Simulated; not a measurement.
The starting structures come from a database of crystals and need not be the phases stable at ambient conditions.

**Evanescent states of TiOF$_{2}$ (P4_2/mmc, not sure to be the ambient phase, 8 atoms a cell, 14.3 Å³ an atom, -5 GPa at this level) along the normal of (001)**

Level of theory: r2SCAN (plane waves, PAW).

The gap is the functional's own. No spin-orbit coupling. Mid-gap values are interpolated on the energy grid.

Energies count from the valence-band top; κ is the least over a 8×8 mesh across the current.

```json
[
 {"E (eV)": "0.06", "κ (1/Å)": "0.276", "where": "Γ"},
 {"E (eV)": "0.18", "κ (1/Å)": "0.308", "where": "Γ"},
 {"E (eV)": "0.30", "κ (1/Å)": "0.327", "where": "Γ"},
 {"E (eV)": "0.42", "κ (1/Å)": "0.340", "where": "Γ"},
 {"E (eV)": "0.54", "κ (1/Å)": "___", "where": "Γ"},
 {"E (eV)": "0.66", "κ (1/Å)": "___", "where": "Γ"},
 {"E (eV)": "0.78", "κ (1/Å)": "___", "where": "Γ"},
 {"E (eV)": "0.90", "κ (1/Å)": "___", "where": "Γ"},
 {"E (eV)": "1.02", "κ (1/Å)": "___", "where": "Γ"},
 {"E (eV)": "1.14", "κ (1/Å)": "___", "where": "Γ"},
 {"E (eV)": "1.26", "κ (1/Å)": "___", "where": "Γ"},
 {"E (eV)": "1.38", "κ (1/Å)": "___", "where": "Γ"},
 {"E (eV)": "1.50", "κ (1/Å)": "___", "where": "Γ"},
 {"E (eV)": "1.62", "κ (1/Å)": "___", "where": "Γ"},
 {"E (eV)": "1.74", "κ (1/Å)": "___", "where": "Γ"},
 {"E (eV)": "1.86", "κ (1/Å)": "0.299", "where": "Γ"},
 {"E (eV)": "1.98", "κ (1/Å)": "0.252", "where": "Γ"},
 {"E (eV)": "2.10", "κ (1/Å)": "0.188", "where": "Γ"},
 {"E (eV)": "2.22", "κ (1/Å)": "0.058", "where": "Γ"}
]
```

### Question
Some entries are withheld; supply them.

### Answer

- 0.54, κ (1/Å): 0.349
- 0.66, κ (1/Å): 0.354
- 0.78, κ (1/Å): 0.358
- 0.90, κ (1/Å): 0.360
- 1.02, κ (1/Å): 0.361
- 1.14, κ (1/Å): 0.361
- 1.26, κ (1/Å): 0.359
- 1.38, κ (1/Å): 0.357
- 1.50, κ (1/Å): 0.354
- 1.62, κ (1/Å): 0.350
- 1.74, κ (1/Å): 0.336
